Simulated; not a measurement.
# Thickness series in hypothetical Fm-3m WSe2

Take WSe2 (space group Fm-3m, No. 225; a = 6.262 Å; ferromagnetic; a hypothetical phase, not in the database extracts checked) as the base. Axes: x, y, z lie along the cube axes.

Free-standing slabs (3 atom(s) a layer) normal to [111] with 15 Å of vacuum; in-plane cell held at bulk.

Computed with DFT with r2SCAN, PAW potentials and a 500 eV plane-wave cutoff, no spin-orbit coupling.

```tsv
variant	thickness between the outermost nuclei	change of the spacing d12 from its bulk value of 0.904 Å	shortest interatomic distance	largest site moment	band gap
base	–	–	2.712 Å	1.43 μB	zero
1 layer	1.88 Å	+4.1 %	2.724 Å	1.83 μB	zero
2 layers	5.59 Å	+23.1 %	2.590 Å	1.44 μB	0.86 eV
3 layers	9.23 Å	+24.4 %	2.578 Å	1.53 μB	0.06 eV
5 layers	16.49 Å	___	2.578 Å	___	zero
```

Problem. What belongs in the blanks?

Solution. 
- 5 layers, change of the spacing d12 from its bulk value of 0.904 Å: +24.0 %
- 5 layers, largest site moment: 1.50 μB

Only ferromagnetic starts are shown; other magnetic orders of this hypothetical phase were not ruled out. Real WSe2 is a layered, non-magnetic semiconductor. Spin-orbit coupling, missing from the scalar runs, can matter with W. Stability against distortions was not tested. A gap here joins edges of opposite spin (a spin-flip gap). A zero or small gap here belongs to this hypothetical phase and its slabs at this level of theory, not to real WSe2.
